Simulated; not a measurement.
**BaTiO3, point defects**

The parent structure is a 15-atom supercell of BaTiO₃ in the cubic perovskite structure (space group Pm-3m, No. 221; a = 3.9699 Å) at its relaxed geometry.

One neutral defect a cell, atoms relaxed at fixed cell.

All numbers come from PBEsol, no spin-orbit coupling.

```json
[
 {"variant": "perfect supercell", "largest displacement of a host atom from its site in the perfect cell": "–", "pressure": "0.0 GPa"},
 {"variant": "Ti on a O site (antisite), symmetric start", "largest displacement of a host atom from its site in the perfect cell": "0.22 Å", "pressure": "11.9 GPa"},
 {"variant": "Ti vacancy, symmetric start", "largest displacement of a host atom from its site in the perfect cell": "0.14 Å", "pressure": "6.5 GPa"},
 {"variant": "Ti interstitial (started 1.72 Å from the nearest host atom)", "largest displacement of a host atom from its site in the perfect cell": "___", "pressure": "14.4 GPa"},
 {"variant": "Ba vacancy", "largest displacement of a host atom from its site in the perfect cell": "___", "pressure": "___"},
 {"variant": "O on a Ba site (antisite), symmetric start", "largest displacement of a host atom from its site in the perfect cell": "0.08 Å", "pressure": "-4.5 GPa"}
]
```

### Question
Complete the table.

### Answer

- Ti interstitial (started 1.72 Å from the nearest host atom), largest displacement of a host atom from its site in the perfect cell: 0.46 Å
- Ba vacancy, largest displacement of a host atom from its site in the perfect cell: 0.15 Å
- Ba vacancy, pressure: -2.8 GPa

Other magnetic orders, which the real material may have, were not ruled out. In so small a cell the defect repeats every few ångströms: this is an ordered compound, not a dilute defect. A case with no gap was solved on a k-mesh chosen for an insulator, which is coarse for it. Defects with a symmetric start kept the site's symmetry and may sit on a saddle; the others started slightly shaken. No Hubbard U is applied, and correlation can decide whether such a compound is a metal. Spin-polarised in the final run: Ti on a O site (antisite), Ti vacancy, Ti interstitial (started 1.72 Å from the nearest host atom), Ba vacancy and O on a Ba site (antisite); the other runs are not. Many cubic perovskites are stable only at high temperature; tilts and polar distortions were not tested. This is not the structure that BaTiO3 has at room temperature and ambient pressure.
